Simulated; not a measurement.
In a free zigzag chain of Ca atoms, spin-degenerate bands cross the Fermi level 3 times between Γ and the zone edge.

The numbers are results of PBE (plane waves to 420 eV, PAW), not measurements. Mesh 1×1×46. No spin polarisation, so a magnetic state wasn't tested. One-dimensional cell, images about 11 Å apart. A hypothetical model. Symmetry and one short period hold its shape; lower forms weren't sought. Pairing along the axis, which can open a gap, is among the distortions not tried.

Q: What are the conductance and the two-terminal resistance of a perfect, endless piece?

A: Each crossing on the half of the zone with k > 0 has a partner at −k, so it gives one mode in each direction. Counting spin there are 6 modes, each carrying e²/h = 38.74 μS. G = 6 × 38.74 = 232.4 μS and R = 1/G = 4.30 kΩ, whatever the length. Scattering by phonons, roughness and contacts can only raise R.
